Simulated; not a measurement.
Step 1 of the relaxation of S on the O site in rutile SnO2, charge 0: positions (Å) and forces (eV/Å). Level of theory: PBE, PAW (plane waves to 420 eV). 2×2×2 shifted k-points, no spin polarisation. The relaxation began from host sites, with small random moves.

```
72
Lattice="9.6548 0.0000 0.0000 0.0000 9.6548 0.0000 0.0000 0.0000 9.7153" Properties=species:S:1:pos:R:3:forces:R:3 pbc="T T T"
Sn     0.0002    -0.0084     0.0033   -0.2359    0.0362    0.1611
Sn     2.3933     2.4098     1.5629    6.1244   -5.0744    1.1385
S      0.8761     3.8771     1.6204    3.7551   -5.0411   -0.5238
O      1.4450     1.5252    -0.0182    0.0581   -0.4604   -0.4587
O      3.3743     3.4001    -0.0101   -0.6619   -0.8270   -0.3430
O      3.8926     0.9251     1.6216   -0.2964    0.2124   -0.1959
Sn    -0.0025     0.0012     3.2470    0.3417    0.0579    0.1636
Sn     2.4113     2.4560     4.9001    0.2045   -0.7867   -1.5706
O      0.9226     3.8351     4.8639   -0.4515    0.8375    0.1524
O      1.4524     1.5325     3.2294    0.1470   -0.3112    0.2813
O      3.3895     3.3318     3.2782   -0.2659   -0.0637   -0.4277
O      3.8933     0.9425     4.8593   -0.0266   -0.0946    0.0299
Sn     0.0018    -0.0034     6.4850   -0.2773    0.0244   -0.2036
Sn     2.4236     2.3803     8.0472   -0.2566    0.7375    1.0499
O      0.8835     3.8621     8.1048    0.4956   -0.1555   -0.2989
O      1.4823     1.4819     6.4684   -0.1575   -0.2961    0.0258
O      3.3507     3.3391     6.4755    0.2518    0.3195    0.2559
O      3.8973     0.9418     8.0943   -0.0229   -0.0950   -0.0181
Sn     0.0463     4.8481     0.0321   -4.6826    3.8019   -9.0399
Sn     2.4368     7.2057     1.6618   -0.6151    0.7285   -1.1734
O      0.9318     8.7141     1.6245    0.2886   -0.2523   -0.0253
O      1.4522     6.3162    -0.0524    0.6266    0.5930    0.6278
O      3.3458     8.1660    -0.0010   -0.0557   -0.0645    0.2523
O      3.8440     5.7281     1.6247    0.3251   -0.1323    0.0202
Sn     0.0426     4.8310     3.1963   -5.0697    4.2854    9.3619
Sn     2.4060     7.2443     4.8610    0.0037   -0.0649    0.1338
O      0.9376     8.7159     4.8514    0.0177    0.0133    0.0747
O      1.4512     6.2548     3.2378    1.1401    1.3160    0.3735
O      3.3520     8.1750     3.2307   -0.2181   -0.2648    0.2584
O      3.8950     5.7672     4.8511   -0.1020    0.0745    0.1340
Sn    -0.0066     4.8332     6.4786   -0.0622   -0.2711   -0.1254
Sn     2.4072     7.2404     8.1022    0.1676    0.1113   -0.2425
O      0.9320     8.7260     8.0887    0.1180   -0.0065    0.1359
O      1.4756     6.3153     6.4771    0.0036   -0.1094   -0.0857
O      3.3386     8.1767     6.4765    0.0223    0.0281    0.0054
O      3.8853     5.7591     8.0935    0.0508    0.0073   -0.1008
Sn     4.8244    -0.0051    -0.0067    0.3852    0.1699    0.2596
Sn     7.2608     2.4553     1.6578   -0.1585   -0.5781   -0.7990
O      5.7700     3.8951     1.6190   -0.2290    0.3547    0.1043
O      6.3133     1.4853     0.0043   -0.2247   -0.2612    0.2520
O      8.1321     3.3182    -0.0303    0.5929    0.6851    0.5870
O      8.7341     0.9186     1.6758   -0.2766    0.3934   -0.7590
Sn     4.8193    -0.0038     3.2375    0.2624    0.2993    0.0408
Sn     7.2364     2.4061     4.8570    0.2238    0.1276    0.1761
O      5.7637     3.8889     4.8504   -0.0447    0.1276    0.2041
O      6.3137     1.4767     3.2329    0.0335    0.0679    0.0956
O      8.1936     3.3976     3.2655   -0.6926   -0.5111    0.0731
O      8.7194     0.9250     4.8593    0.0061    0.0234    0.1278
Sn     4.8209    -0.0035     6.4718    0.2505    0.0507   -0.0798
Sn     7.2398     2.4196     8.1027   -0.0922   -0.2804   -0.2199
O      5.7581     3.8856     8.0985   -0.1817    0.2221   -0.1894
O      6.3110     1.4879     6.4745   -0.2019   -0.2037    0.0466
O      8.1800     3.3404     6.4746   -0.0892   -0.0097   -0.0563
O      8.7205     0.9269     8.1019    0.0721   -0.0669   -0.0145
Sn     4.8284     4.8355    -0.0039    0.3633   -0.0249   -0.0990
Sn     7.2374     7.2348     1.6244    0.2616    0.1187   -0.1484
O      5.7698     8.7187     1.6200   -0.1572    0.0027    0.0307
O      6.3051     6.3080    -0.0087   -0.0852   -0.0398    0.2421
O      8.1693     8.1716    -0.0063    0.0431    0.0386    0.1552
O      8.7692     5.7686     1.5840   -1.2945    1.1166    0.4513
Sn     4.8261     4.8272     3.2473    0.0901   -0.3370   -0.1454
Sn     7.2342     7.2369     4.8537    0.2349    0.0167    0.1198
O      5.7600     8.7138     4.8525   -0.1291    0.0761   -0.0139
O      6.3055     6.3029     3.2309   -0.0545   -0.0485   -0.0227
O      8.1714     8.1805     3.2445   -0.0877   -0.2094   -0.0869
O      8.7255     5.7656     4.8511    0.2411   -0.1758   -0.2747
Sn     4.8278     4.8187     6.4746    0.2720    0.1748    0.1453
Sn     7.2437     7.2345     8.1015    0.0757    0.1276   -0.3170
O      5.7524     8.7220     8.0981    0.0415   -0.0743   -0.1273
O      6.3068     6.3163     6.4781   -0.1492   -0.1524   -0.0313
O      8.1715     8.1771     6.4688   -0.0119   -0.0236    0.1055
O      8.7200     5.7571     8.0881    0.0264   -0.0102    0.3646
```

The cell's energy here lies 4.43 eV above the relaxed end, reached after 7 steps.
